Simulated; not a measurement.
LiCl (rock salt), cell Li32Cl32, at 100 K and a fixed volume of 16.97 Å³/atom (total pressure 0.9 GPa in the classical run, on this k-sampling). All values below come from PBE (plane waves, PAW). k-points: Γ only. The nuclei were sampled twice by Langevin dynamics: as classical particles (4.8 ps), and as quantum particles by path-integral MD with a ring of 8 beads (1.3 ps). The classical run's thermal shifts were scaled from its mean of 98 K to the target. k_BT = 8.6 meV.

Q: Are classical nuclei good enough here for the energy, the pressure and the atoms' spread?

A: The quantum kinetic energy is 1.60 times 3k_BT/2; the total energy differs by +15 meV/atom (statistical error below 1 meV/atom) and the pressure by +0.25 ± 0.01 GPa. U_iso of Cl goes from 0.0037 Å² to 0.0046 Å²; U_iso of Li goes from 0.0085 Å² to 0.013 Å². Both runs' U_iso are too low in absolute terms, since the 64-atom cell leaves out long-wavelength acoustic modes; the change between them is the quantum effect. Classical nuclei miss much here.
